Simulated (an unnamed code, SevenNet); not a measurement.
For CaCd2Sb2 (P-3m1, No. 164; start mp-7430), the machine-learned potential SevenNet-l3i5 (trained on PBE and PBE+U data) gives:

```
Property              Result
-------------------  -------
lattice parameter a  4.746 Å
c axis length        7.620 Å
```

**Question.** What does PBEsol in the unnamed code (PAW) give for the same quantities?

**Answer.** 
- lattice constant a: 4.634 Å (decreases by 2.4 %)
- lattice parameter c: 7.492 Å (drops by 1.7 %)

Changes are worked out from the printed values.

Unless a cell is named, each level is at its own relaxed cell (SevenNet-l3i5 29.72, PBEsol 27.87 Å³/atom).

Caveats: the relaxation could not lower the start's symmetry, so the cell can be a saddle point above a distorted one (SevenNet-l3i5, PBEsol). The unnamed code's density-functional and Hartree–Fock values are scalar-relativistic unless marked +SOC, with PAW data made under PBE.

A start named mp-… is a Materials Project structure, which can be a computed phase never made.

The unnamed code is a program for electronic structure.
